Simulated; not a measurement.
## By hand: formation energy of SiGeC2 (P3m1) from the elements

We look at the formation energy of SiGeC2 (P3m1) from the elements. Reaction: 2 C (graphite) + Si (diamond) + Ge (diamond) → SiGeC2 (P3m1). The sign is products less reactants. The value is per atom of the solid.

SiGeC2 (P3m1), 4 atoms in the cell; this is a structure built by hand that this text hasn't matched to a measured one. Conventional cell: a = 3.1473 Å, b = 3.1473 Å, c = 5.1807 Å, α = 90.00°, β = 90.00°, γ = 120.00°.

Method: PAW, neutral cells at 0 K with nuclei at rest, on structures from PBE+D3(BJ). The program runs with its PAW set soft_1. Other levels take these structures. The lattices are those relaxed with PBE+D3(BJ), so at other levels the solids can be strained. Space groups of crystals are read within 0.01 Å.

Total energies of the cells in eV, at zero smearing width. They compare only within one column; the weights balance every element.

```
cell           atoms  weight    r2SCAN+D4
-------------  -----  ------  -----------
SiGeC2 (P3m1)      4      +2  -5445.57125
C (graphite)       4      −1  -1006.95900
Si (diamond)       2      −1  -1278.36985
Ge (diamond)       2      −1  -8606.04643
```

r2SCAN+D4: 2 × (-5445.57125) − (-1006.95900) − (-1278.36985) − (-8606.04643) = 0.233 eV; dividing by 8 atoms gives 0.03 eV/atom.

What follows from the r2SCAN+D4 value: A formula unit of SiGeC2 has 4 atoms, so it forms with 0.0291 × 4 = 0.116 eV, or 11.2 kJ/mol at 96.485 kJ/mol per eV.
